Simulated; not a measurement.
**Electron-phonon data for Mo (Im-3m)**

Given:

```
CELL_PARAMETERS angstrom
     -1.55643     1.55643     1.55643
      1.55643    -1.55643     1.55643
      1.55643     1.55643    -1.55643
ATOMIC_POSITIONS crystal
  Mo 0.00000 0.00000 0.00000
```

Calculation: PBEsol, DFPT electron-phonon coupling, linearised Boltzmann equation (plane waves, PAW, scalar-relativistic). Condition of this run: hydrostatic pressure 5 GPa (the target of the relaxation). Cell: relaxed with this functional, without spin-orbit coupling, then loaded as said.

```
Quantity                                                                                                                Result
--------------------------------------------------------------------------------------------------  --------------------------
resistivity at 300 K                                                                                                 5.0 μΩ·cm
resistivity at 77 K                                                                                                 0.42 μΩ·cm
electron mean free path at 300 K (weighted by the current that each state carries)                                     13.0 nm
resistivity times mean free path for one path shared by all states (from the Fermi surface's area)             5.7 ×10⁻¹⁶ Ω·m²
electron-phonon coupling λ                                                                                                0.42
transport coupling λ_tr                                                                                                   0.39
logarithmic mean phonon energy                                                                                          23 meV
density of states at the Fermi level                                                                0.29 states/(eV·spin·cell)
Drude plasma energy                                                                                                     9.0 eV
Hall coefficient at 300 K                                                                                     16.0 ×10⁻¹¹ m³/C
```

A metal at this level (no band gap). Only scattering by harmonic phonons is included (no impurities, grain boundaries, electron-electron scattering or thermal expansion). Spin-orbit coupling is left out. The self-energy correction of the phonons between q points changed λ by a fraction of 0.063. The squared frequency of the phonon mode least converged on the k mesh is uncertain by a fraction of 0.40. The run warned that the eigensolver left some states short of its tolerance. Halving the electron mesh (36x36x36) moves the resistivity by up to 2 % at 300 K, the mean free path by up to 2 %, the coupling by up to 1 %. Smearing 0.20 eV; phonons on a 6x6x6 q mesh, which this run doesn't test and which matters most at low temperature.
